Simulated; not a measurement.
**SiC with two functionals, C → Pb**

Take SiC (space group P6_3mc, No. 186; a = 3.094 Å, c = 10.129 Å) as the base.

(Cell as relaxed with PBE.)

Levels (PAW, earlier PAW set): PBE (420 eV, spin-orbit coupling left out); PBEsol (420 eV, without spin-orbit coupling).

Each level relaxes its own structure.

```tsv
base	PBE	PBEsol
volume per atom	10.50 Å³	10.33 Å³
lattice parameter a	3.094 Å	3.078 Å
band gap	2.22 eV	2.12 eV
```

One thing is altered: full substitution C → Pb, then cell and atoms are relaxed.

| quantity | PBE | PBEsol |
|---|---|---|
| band gap | zero | zero |
| c/a ratio | 3.277 | 3.277 |
| shortest interatomic distance | 2.709 Å | 2.667 Å |

PBE's shortest interatomic distance lies 0.042 Å above PBEsol's (1.6 %); the two agree on the band gap and c/a ratio. Neither level is exact; PBEsol is the comparison here, not a measurement.

With Pb present, leaving out spin-orbit coupling can change the band edges. No phonon test of stability was made. As relaxed here, PbSi is a hypothetical phase, not in the database extracts checked. All final runs are without spin polarisation. A zero or small gap of PbSi can be the functional's error rather than a property of the material.
